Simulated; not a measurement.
Consider GaN in the zinc blende structure (space group F-43m, No. 216; a = 4.549 Å). Axes: x, y, z lie along the cube axes.

All numbers come from PBE (PAW; 420 eV plane waves; no SOC).

It is then changed as follows: tensor shear ε_xy = +2.00 % (engineering shear γ = 0.0400); the atoms relax in the strained cell.

Task: Predict the stress tensor and what it implies for the stiffness.

Result: Stress of the strained cell less that of the base (GPa, compression positive):
```
   0.16   -5.81    0.00
  -5.81    0.16    0.00
   0.00    0.00   -0.01
```

Then −Δσ/γ with γ = 2ε = 0.0400 gives secant stiffness values (nonlinear terms included at this strain): C66 ≈ 145 GPa.

As a check, the harmonic strain energy −½ V₀ Δσ:ε is 8.5 meV/atom; the computed energy rise is 8.5 meV/atom.

Whether these cells are dynamically stable was not tested. This is not the structure that GaN has at room temperature and ambient pressure.
